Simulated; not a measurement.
The program is run on a (101) slab of Cd (cut from a parent of space group no. 194; 16 atoms in the cell), and the run fails. The aim is a self-consistent single point with DFT, PBE, plane waves, PAW files.

Cell that was meant: a = 3.1224 Å, b = 10.5204 Å, c = 24.2918 Å, α = 90.00°, β = 90.00°, γ = 98.53°.

Part of the input:

Input:
```yaml
# Cd17
crystal:
  lattice:
    - [3.122403, 0.000000, 0.000000]
[...]
    - { symbol: Cd, position: [0.080618, 0.394570, 0.612680] }
    - { symbol: Cd, position: [0.452803, 0.138940, 0.621695] }
    - { symbol: Cd, position: [0.174656, 0.582646, 0.711837] }
    - { symbol: Cd, position: [0.782221, 0.792064, 0.407695] }
basis:
  ecutwfc: 420.0
kpoints:
```

Output (repeated stretches shortened):

```
SCF iter   1: F=—  HF=-136271.582416 eV  |F-HF|=—  |Δ(HF+E_count)|=         —  Δρ=1.64e-1  dr2=2.81e2  ethr=3.10e-3  ⟨swp⟩=13.2  Hψ=17954  notcnv=0
all-band conjugate gradients solve this SCF's bands
preconditioner: auto → LDOS
SCF iter   2: F=—  HF=-136419.486608 eV  |F-HF|=—  |Δ(HF+E_count)|=    1.48e2  S|Δr|=    0.00e0  Δρ=2.68e-1  dr2=1.21e3  ethr=3.10e-3  ⟨swp⟩=14.5  Hψ=23800  notcnv=0  defer=350  recentre
   [... lines left out ...]
SCF iter  14: F=—  HF=-136239.785895 eV  |F-HF|=—  |Δ(HF+E_count)|=   5.89e-4  S|Δr|=    0.00e0  Δρ=1.61e-5  dr2=2.21e-6  ethr=2.34e-8  ⟨swp⟩=3.1  Hψ=4488  notcnv=0  defer=304
SCF iter  15: F=—  HF=-136239.785896 eV  |F-HF|=—  |Δ(HF+E_count)|=   9.12e-7  S|Δr|=    0.00e0  Δρ=4.99e-6  dr2=4.31e-7  ethr=6.49e-10  ⟨swp⟩=4.0  Hψ=5886  notcnv=0  defer=304
SCF iter  16: F=-136239.785896 eV  HF=-136239.785896 eV  |F-HF|=1.16e-10  |Δ(HF+E_count)|=   1.49e-7  S|Δr|=    0.00e0  Δρ=1.66e-6  dr2=2.38e-8  ethr=2.94e-11  ⟨swp⟩=19.6  Hψ=25765  notcnv=0
Error: refused after 16 iterations: one_centre_occupation = 3.56e0 (threshold 2.00e0); read on the Cd atom at site 16 (counted from 0), in its partial waves of l = 3. The loop had accepted its state. The figure is how many electrons the atom's PAW partial-wave expansion lays in one spin orbital inside its sphere. Of a state that the partial waves describe, at an atom whose sphere does not reach far into another's, it is at most what a level can hold: about one, and more with the corrected tetrahedra; the threshold leaves room over one. Most likely the run has filled a ghost state, a level that the dataset's projectors bind and the atom lacks (a dataset that is sound under one [...]
```

Task: What is wrong, and how is it fixed?

Result: The fault is one atom entered twice. Two nuclei at or near one point give a huge ion-ion repulsion and overlapping cores, and the electron count is too high as well. To fix it, remove the duplicate atom. The run ended without a result after 16 iterations.

The sound input it was made from differs as follows (other fixes are possible):
```diff
-# Cd17
+# Cd
-    - { symbol: Cd, position: [0.782221, 0.792064, 0.407695] }
```

With that input, the run converged in 9 iterations: free energy E − TS (on the zero of these files) -132069.8927 eV; Fermi level (on the code's own zero) 4.12 eV; pressure averaged over the cell with its vacuum 0.66 GPa; largest force (vector length) 0.298 eV/Å (DFT, PBE, plane waves, PAW files).

On the sound input: the starting cell was generated: these elements placed on a structure prototype, without a prior relaxation; it need not be a known phase or ordering of this composition. The slab is cut from that crystal, and its faces are unrelaxed. Its lattice was rescaled in the plane by a random factor within 2.5 % of one. The two faces of this cut differ, and no dipole correction was used. Without a gap this mesh is coarse (it stands for a supercell whose shortest in-plane vector is 16 Å).
